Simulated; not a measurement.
Band offsets of ZnS less GaAs at a (10-10) junction, both in the wurtzite type (GaAs and ZnS held in this type, which need not be the stable form) on the lattice of GaAs, plain interfaces, from a 4/4 superlattice relaxed at PBE. Every level ran on that geometry; hybrids on coarser meshes.

Values marked by level come from PBE (plane waves to 420 eV, PAW); HSE06 (plane waves to 420 eV, PAW); HSE06 with spin-orbit coupling (plane waves to 420 eV, PAW). Geometries and values that name no level are of the first. Values not marked SOC have no spin–orbit coupling; PBE gaps are too small against experiment. Its k-point mesh 8×5×1, Fermi–Dirac width 0.01 eV. HSE06 ran on meshes of its own (5×3×3, 4×3×1, 4×3×3); its edges and gaps are taken over the mesh and over extra points off it, mostly where PBE has its edges.

| level | valence offset (eV) | conduction offset (eV) | alignment |
|---|---|---|---|
| PBE | -1.09 | – | – |
| HSE06 edges, PBE line-up | (withheld) | (withheld) | (withheld) |
| HSE06 | (withheld) | (withheld) | – |
| HSE06+SOC | (withheld) | (withheld) | (withheld) |

Task: Some entries are withheld; supply them.

Result: 
- HSE06 edges, PBE line-up, valence offset (eV): -1.40
- HSE06 edges, PBE line-up, conduction offset (eV): +0.18
- HSE06 edges, PBE line-up, alignment: type I
- HSE06, valence offset (eV): -1.45
- HSE06, conduction offset (eV): +0.13
- HSE06+SOC, valence offset (eV): -1.56
- HSE06+SOC, conduction offset (eV): +0.13
- HSE06+SOC, alignment: type I

Against the last row, PBE's valence offset differs by +0.47 eV (PBE less that row).
